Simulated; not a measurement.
The reference is Ge in the diamond structure (space group Fd-3m, No. 227; a = 5.700 Å). Axes: x, y, z lie along the cube axes.

Perturbation: a pure shear with ε_yz = ε_zy = -0.0112; the atoms relax in the strained cell.

Levels (PAW): PBE-D3(BJ) (420 eV, no SOC); r2SCAN (500 eV, no spin-orbit coupling); PBE+SOC (420 eV, noncollinear with spin-orbit coupling).

One geometry, relaxed with PBE-D3(BJ), under each level:

| level | band gap |
|---|---|
| PBE-D3(BJ) | zero |
| r2SCAN | … |
| PBE+SOC | zero |

Task: Give the withheld r2SCAN results.

Result: 
- r2SCAN, band gap: 0.10 eV

The other levels were not relaxed again; they use the same geometry. The spin-orbit shifts are approximate. Relaxations can't break the symmetry they start with, and stability was not tested. The base started in C2/m and relaxed to Fd-3m at this level. A zero or small gap at this level can be the functional's error rather than a property of the material.
